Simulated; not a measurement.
Some atoms of an NVE trajectory of NiSi2 (fluorite type), cell Si64Ni32, with the crystal as the starting point [in the run: it stayed crystalline; mean temperature 948 K (target 950 K); density 4.52 g/cm³, volume +7 % from the start crystal's]; time step 2.0 fs, velocity Verlet. All values below come from PBE (plane waves, PAW). On the run's last frame a denser k-mesh moved the forces by 0.050 eV/Å rms, the static pressure by -0.41 GPa and the free energy by -4 meV/atom, which is about how far such values are converged.

```
atom  mass (u)                  x y z (Å)                       v (Å/fs)                 F (eV/Å)
----  --------  -------------------------  -----------------------------  -----------------------
Ni9     58.693  0.06780 -0.08574 -0.57937    -0.003689 0.001861 0.000264    -0.0490 0.0371 0.5021
Ni33    58.693   0.14174 5.37454 -0.51093   -0.001179 0.004333 -0.007990    -1.4525 1.2720 0.7345
Ni35    58.693    2.61805 5.50176 2.40797  -0.000976 -0.004839 -0.000796   0.3318 -0.9801 -0.3687
Ni48    58.693    2.74117 7.94832 5.11363    0.008408 -0.002631 0.005473    0.1439 0.1479 -0.6628
Si64    28.085    6.89726 4.09031 6.21002     0.008937 0.001706 0.001240   -0.0078 -1.3386 0.7993
Ni72    58.693    8.13695 2.48865 4.89784    0.006593 0.000904 -0.002565   -0.0159 -0.9532 1.8435
Ni82    58.693    5.37878 8.12403 2.49211     0.006687 0.008186 0.000938  -0.0907 -0.0585 -0.3441
Ni94    58.693    5.66819 7.92472 7.77188    -0.002853 0.003270 0.003294    -0.2779 0.6453 0.2430
```

Task: Give their positions one step later.

Result: x' = x + vΔt + FΔt²/(2m), with 1 eV/(Å·u) = 0.0096485 Å/fs².
```csv
atom,x' y' z' (Å)
Ni9,0.06041 -0.08201 -0.57868
Ni33,0.13890 5.38363 -0.52667
Ni35,2.61620 5.49175 2.40626
Ni48,2.75803 7.94311 5.12435
Si64,6.91513 4.09280 6.21305
Ni72,8.15013 2.49014 4.89331
Ni82,5.39212 8.14039 2.49388
Ni94,5.66240 7.93148 7.77855
```
